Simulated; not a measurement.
## A computed series for Ag: response to strain

The parent structure is Ag in the fcc (Cu type) structure (space group Fm-3m, No. 225; a = 4.148 Å; relaxed with 0.1 eV smearing). Axes: x, y, z lie along the cube axes.

Strains are applied to the cell and any free atomic positions relax; under biaxial strain the out-of-plane vector relaxes too.

Computed with PBE (PAW, no spin-orbit coupling).

Candidates:
(a) isotropic strain −4.58 %
(b) strain tensor (xx, yy, zz, yz, xz, xy) = (−0.45, +0.56, −1.12, −0.63, +0.49, +1.26) %
(c) biaxial strain +1.56 %, plane normal [110], relaxed out of plane
(d) uniaxial strain ε_xx = −5.27 %
(e) biaxial strain −0.84 %, plane normal [001], relaxed out of plane

Notes on the quantities. energy relative to the base: free energy F.

**Question.** Order them by energy relative to the base, lowest first.

**Answer.** (e) biaxial strain −0.84 %, plane normal [001], relaxed out of plane (+0.6 meV/atom), (b) strain tensor (xx, yy, zz, yz, xz, xy) = (−0.45, +0.56, −1.12, −0.63, +0.49, +1.26) % (+2.7 meV/atom), (c) biaxial strain +1.56 %, plane normal [110], relaxed out of plane (+3.5 meV/atom), (d) uniaxial strain ε_xx = −5.27 % (+19 meV/atom), (a) isotropic strain −4.58 % (+120 meV/atom)

A biaxial case was relaxed in a doubled cell and then solved in the primitive one. Stability against distortions was not tested.
